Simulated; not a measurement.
The parent structure is MgS in the rock salt structure (space group Fm-3m, No. 225).

```yaml
crystal:
  lattice:
    - [0.00000, 2.61484, 2.61484]
    - [2.61484, 0.00000, 2.61484]
    - [2.61484, 2.61484, 0.00000]
  atoms:
    - { symbol: Mg, position: [0.00000, 0.00000, 0.00000] }
    - { symbol: S, position: [0.50000, 0.50000, 0.50000] }
```

Cartesian axes are those of the cell as printed.

Computed with Kohn–Sham DFT with the PBE functional, run with PAW and 420 eV plane waves, no spin-orbit coupling.

Base values:

Band gap: 2.76 eV
Pressure: 0.00 GPa
Valence-band top at Γ: 0.00, 0.00, 0.00 eV
Volume per atom: 17.88 Å³

Now apply this change: biaxial strain −2.08 %, plane normal [111], relaxed out of plane (Cartesian); in-plane vectors clamped, the third vector and the atoms free.

### Question
How does this affect the band gap, pressure, valence-band top at Γ and volume per atom?

### Answer
The band gap shrinks by 0.06 eV, from 2.76 eV to 2.70 eV; the pressure (mean of the normal stresses, compression positive) goes from zero to 2.46 GPa; the valence-band top at Γ (three highest levels, from the VBM) changes from 0.00, 0.00, 0.00 eV to 0.00, 0.00, -0.31 eV; the volume per atom falls by 0.55 Å³ to 17.33 Å³.

Stability against distortions was not tested.
